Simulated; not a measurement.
All values below come from PBE (plane waves to 420 eV, PAW).

Plane-averaged electrostatic potential energy along the normal, in eV from the Fermi level, for NH2 on the 1x1 (111) surface of fcc Ag, one in a 2x2 cell, started at the site 'hollow Ag-Ag-Ag over Ag at depth 4.7 Å':

```tsv
z (Å)	V (eV)
5.30	4.46
5.59	4.46
5.89	4.46
6.18	4.46
6.48	4.45
6.77	4.44
7.07	4.41
7.36	4.35
7.66	4.23
7.95	3.97
8.24	3.41
8.54	2.19
8.83	-0.97
9.13	-6.19
9.42	-10.52
9.72	-11.93
10.01	-9.91
10.31	-5.30
10.60	-0.58
10.89	0.99
11.19	-1.04
11.48	-5.95
11.78	-10.38
12.07	-12.07
12.37	-10.31
12.66	-5.83
12.96	-0.94
13.25	0.99
13.54	-0.78
13.84	-5.57
14.13	-10.11
14.43	-12.00
14.72	-10.48
15.02	-6.14
15.31	-1.22
15.61	0.95
15.90	-0.57
16.19	-5.18
16.49	-9.79
16.78	-11.89
17.08	-10.57
17.37	-6.36
17.67	-1.29
17.96	1.45
18.26	1.40
18.55	1.09
18.84	1.34
19.14	1.59
19.43	2.71
19.73	3.48
20.02	3.71
20.32	3.80
20.61	3.83
20.91	3.85
21.20	3.85
21.49	3.85
21.79	3.86
22.08	3.86
22.38	3.86
22.67	3.86
22.97	3.86
23.26	3.86
23.56	3.86
```

Slab: 19 atoms, 7.1 Å thick at the start under the adsorbate (thin: gaps and levels are the slab's own); k 6x6x1, smearing 0.1 eV, dipole-corrected; 8 atoms held, the rest relaxed; start symmetry kept, larger cells not searched; spin-polarised, no spin-orbit, no U, no dispersion correction. The starting moment vanished. At the end it is bonded to Ag. In PBE it is, or lies within 0.03 eV of, the lowest of the starts that converged.

### Question
The surface cell has an area of 29.81 Å². What dipole along the normal does the step between the two vacuum levels imply?

### Answer
the top vacuum level lies 0.61 eV below the bottom one; p = −ε₀ A ΔV (ε₀ = 0.005526 e/(V·Å)) gives 0.10 e·Å a cell.
